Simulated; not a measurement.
SnSe (Cmcm, No. 63, 4 atoms in the cell; start mp-2168; another space group than a measured phase of this formula), treated with PBE (plane waves, PAW).

Numerical settings: plane-wave cutoff 500 eV, 10×10×10 k mesh, Fermi–Dirac smearing 0.05 eV, scalar-relativistic PAW data made under PBE.

Cell (relaxed at this level):

```xyz
4
Lattice="2.1469 -6.0083 0.0000 2.1469 6.0083 0.0000 0.0000 0.0000 4.2989" Properties=species:S:1:pos:R:3 pbc="T T T"
Sn     2.1469     4.4603     1.0747
Sn     2.1469    -4.4603     3.2241
Se     2.1469     1.7234     1.0747
Se     2.1469    -1.7234     3.2241
```

Problem. Estimate the band gap that the calculation returns.

Solution. 
* **band gap**: 0.45 eV (on the SCF k mesh)

Note: the relaxation could not lower the start's symmetry, so the cell can be a saddle point above a distorted one; the cell has widely spaced layers and the level no dispersion term, so their spacing and the moduli can rest on weak binding.

Spin–orbit coupling is not included.

Computed values are for the static lattice.

Computing time: around 2.1 core-minutes (rough).

A start named mp-… is a Materials Project structure, which need not be a measured phase.
